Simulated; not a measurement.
Consider GaN in the zinc blende structure (space group F-43m, No. 216; a = 4.549 Å). Axes: x, y, z lie along the cube axes.

The values are results of PBE/PAW, no spin-orbit coupling, not measurements.

Strains are applied to the cell and any free atomic positions relax.

One change was made to it. Results:

The pressure (mean of the normal stresses, compression positive) goes from zero to 0.87 GPa; the band gap increases by 0.02 eV, from 1.54 eV to 1.56 eV; the gap character is still direct at Γ; the shortest interatomic distance decreases by 0.0033 Å (1.970 Å → 1.966 Å).

Name the change that was made.
A) uniaxial strain ε_zz = +3.00 %
B) uniaxial strain ε_zz = −2.50 %
C) uniaxial strain ε_zz = −0.50 %

C, uniaxial strain ε_zz = −0.50 %. For comparison, the band gap in the other runs: uniaxial strain ε_zz = −2.50 % gives 1.63 eV; uniaxial strain ε_zz = +3.00 % gives 1.30 eV.

Stability against distortions was not tested. This is not the structure that GaN has at room temperature and ambient pressure. k-point labels follow each cell's own Brillouin zone.
